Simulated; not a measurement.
End structure of the (100) surface of rock-salt ZrC in its 1x1 cell (cut with top plane C + Zr, bottom plane C + Zr), outermost plane spacing 2.35 Å in the ideal cut:

```yaml
crystal:
  lattice:
    - [3.32970, 0.00000, 0.00000]
    - [0.00000, 3.32970, 0.00000]
    - [0.00000, 0.00000, 28.00000]
  atoms:
    - { symbol: C, position: [0.00000, 0.00000, 0.29011] }
    - { symbol: Zr, position: [0.50000, 0.50000, 0.29303] }
    - { symbol: C, position: [0.50000, 0.50000, 0.37318] }
    - { symbol: Zr, position: [0.00000, 0.00000, 0.37468] }
    - { symbol: C, position: [0.00000, 0.00000, 0.45756] }
    - { symbol: Zr, position: [0.50000, 0.50000, 0.45810] }
    - { symbol: C, position: [0.50000, 0.50000, 0.54244] }
    - { symbol: Zr, position: [0.00000, 0.00000, 0.54190] }
    - { symbol: C, position: [0.00000, 0.00000, 0.62682] }
    - { symbol: Zr, position: [0.50000, 0.50000, 0.62532] }
    - { symbol: C, position: [0.50000, 0.50000, 0.70989] }
    - { symbol: Zr, position: [0.00000, 0.00000, 0.70697] }
```

Set-up: 12 atoms, C6Zr6, 11.8 Å thick at the start; mesh 11x11x1; 0.1 eV smearing; dipole correction on; all atoms relaxed; symmetry of the start imposed; no spin, no spin-orbit, no U.

Predict the surface energy (mean of both faces) from PBE.

1.59 J/m^2

What work function of the top face does PBE give?

4.04 eV
